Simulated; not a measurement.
Band offset of CdS/MgSe (10-10) on CdS by the potential line-up, from a (10-10) superlattice of 4 layers of CdS and 4 of MgSe (both in the wurtzite type), in-plane lattice that of CdS; the cell holds Cd8S8Mg8Se8 (MgSe held in this type, which need not be the stable form). Offsets are the edge of MgSe less that of CdS.

Values marked by level come from PBE (plane waves to 420 eV, PAW); HSE06 (plane waves to 420 eV, PAW). Geometries and values that name no level are of the first. Scalar-relativistic, without spin–orbit coupling; PBE gaps are too small against experiment. Its k-point mesh 6×4×1, Fermi–Dirac width 0.01 eV. HSE06 ran on meshes of its own (5×3×3); its edges and gaps are taken over the mesh and over extra points off it, mostly where PBE has its edges.

```csv
quantity (eV),CdS,MgSe
valence edge over the bulk's mean potential (HSE06),0.252,-0.268
conduction edge over the same (HSE06),2.374,3.281
```

In the superlattice the mean electrostatic potential energy in MgSe lies +0.288 eV against that in CdS (PBE).

### Question
Work out the offsets and the type of alignment.

### Answer
Valence: -0.268 − (0.252) + (+0.288) = -0.23 eV. Conduction: 3.281 − (2.374) + (+0.288) = +1.20 eV. The junction is type I (straddling).
